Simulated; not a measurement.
Lattice constant a of rock-salt oxides and chalcogenides of divalent metals: r2SCAN against PBE

unnamed code (plane waves, PAW); cells keep the symmetry of their structure type. The program is a plane-wave DFT code; potentials: the later of its two PAW sets. Static lattice, each level relaxed to under 0.1 GPa.

Here x stands for PBE a and y for r2SCAN less PBE.

```csv
solid,PBE a (Å),r2SCAN less PBE (Å)
CaO,4.831,-0.036
SrO,5.195,?
MgSe,5.508,-0.036
CaSe,5.958,-0.023
BaS,6.429,-0.004
BaTe,7.065,-0.001
```

Taking a straight line for y over the 5 complete rows: With u = x - 6.0, the rows have u = -1.1690, -0.4920, -0.0420, 0.4290, 1.0650. Means: u -0.041800, y -0.0200. About the means, the sum of products is 0.053801 and the sum of squares of u is 2.9199; the slope is their ratio. Least squares gives y = -0.0192 + 0.01843·u. Residuals (row less fit): 0.0047, -0.0077, -0.0030, 0.0073, -0.0014; standard error 0.0070 (degrees of freedom: 3). The slope is 0.0184 with a standard error of 0.0041.

Task: Estimate the missing y (x = 5.195); what did the run itself give?

Result: u = -0.8050, so y = -0.0192 + 0.01843 × (-0.8050) = -0.0340 Å. The calculation gives -0.035 Å, 0.0010 Å below the prediction (2.9 % of the range of y in the table). The row lies between fitted rows. From the scatter of the fitted rows alone, a prediction at this place has a standard error of 0.0083 Å, so the miss is 0.1 times that.

The rows are a random draw from the solids of this series computed here; series whose standard error about the line passes 12 to 30 % of the range of y, or with no trend, aren't shown in this form.
